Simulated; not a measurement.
**ZnS: response to strain**

The reference is ZnS in the zinc blende structure (space group F-43m, No. 216).

```
ZnS
1.0
    0.00000     2.72172     2.72172
    2.72172     0.00000     2.72172
    2.72172     2.72172     0.00000
Zn S
1 1
Direct
  0.00000   0.00000   0.00000
  0.25000   0.25000   0.25000
```

Cartesian axes are those of the cell as printed.

Strains are applied to the cell and any free atomic positions relax; under biaxial strain the out-of-plane vector relaxes too.

Computed with DFT with PBE, PAW potentials and a 420 eV plane-wave cutoff, spin-orbit coupling left out.

Notes on the quantities. energy relative to the base: free energy F.

```csv
"biaxial strain, plane normal [001], relaxed out of plane (%)",energy relative to the base (meV/atom)
-3,10.7
-2.5,7.3
-2,4.6
-1.5,?
-1,1.1
-0.5,0.3
0,0.0
```

Q: Fit ΔE = Aε² + Bε³ (ε in %) to the rows shown and predict the withheld row.

A: Least squares on the printed values gives A = 1.07 and B = -0.040 meV/atom (largest residual 0.0 meV/atom); this predicts 2.5 meV/atom, and the run gives 2.6 meV/atom, in agreement.

Whether these cells are dynamically stable was not tested.
